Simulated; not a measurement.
## ScBi: tensor shear ε_yz = +0.72 %

Consider ScBi in the rock salt structure (space group Fm-3m, No. 225; a = 5.940 Å; a cell from a computed database, its experimental status unchecked; relaxed with 0.1 eV smearing). Axes: x, y, z lie along the cube axes.

The change: tensor shear ε_yz = +0.72 % (engineering shear γ = 0.0144), atoms relaxed at fixed cell.

All numbers come from DFT with PBEsol, PAW potentials and a 420 eV plane-wave cutoff, spin-orbit coupling left out. k-mesh 17×17×17 (Γ-centred); smearing 0.1 eV (Fermi–Dirac).

```tsv
quantity	base	changed	shift
volume per atom	26.20 Å³	26.19 Å³	-0.001 Å³
shortest interatomic distance	297.0 pm	297.0 pm	0.0 pm
energy relative to the base (free energy F)	0 meV/atom	+0.3 meV/atom	+0.3 meV/atom
pressure (mean of the normal stresses, compression positive)	0.0 GPa	0.0 GPa	0.0 GPa
band gap	zero	zero	–
stress (xx, yy, zz, yz, xz, xy; compression positive)	–	(0.0, 0.0, 0.0, -0.3, 0.0, 0.0) GPa	–
```

Final structure:

```
ScBi
1.0
    0.00000     2.99131     2.99131
    2.96993     0.02138     2.96993
    2.96993     2.96993     0.02138
Sc Bi
1 1
Direct
  0.50000   0.50000   0.50000
  0.00000   0.00000   0.00000
```

The cells carry an imposed strain or load. No phonon test of stability was made. The final runs are not spin-polarised.
